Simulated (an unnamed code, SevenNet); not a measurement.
**Ge2Sb2Te5 (P-3m1, No. 164, stacking with Ge next to the Te–Te gap; start mp-3534): properties by level of theory**

```csv
level (code),equilibrium lattice constant a (Å),lattice parameter c (Å),formation enthalpy (eV/atom)
SevenNet-0 (SevenNet),4.272,[?],-0.131
SevenNet-l3i5 (SevenNet),[?],17.542,-0.112
PBE-D4 (unnamed code),[?],17.398,-0.108
```

### Question
Complete the blanks.

### Answer

- SevenNet-0 (SevenNet), lattice parameter c (Å): 18.113
- SevenNet-l3i5 (SevenNet), equilibrium lattice constant a (Å): 4.284
- PBE-D4 (unnamed code), equilibrium lattice constant a (Å): 4.225

Caveats: the relaxation could not lower the start's symmetry, so the cell can be a saddle point above a distorted one (SevenNet-0, SevenNet-l3i5, PBE-D4). In the PBE-D4 structure an interatomic distance lies near a switch of the dispersion term, which can move the relaxed cell. The unnamed code's density-functional and Hartree–Fock values are scalar-relativistic unless marked +SOC, with PAW data made under PBE.

Computed values are for the static lattice.

A start named mp-… is a Materials Project structure, which can be a computed phase never made.
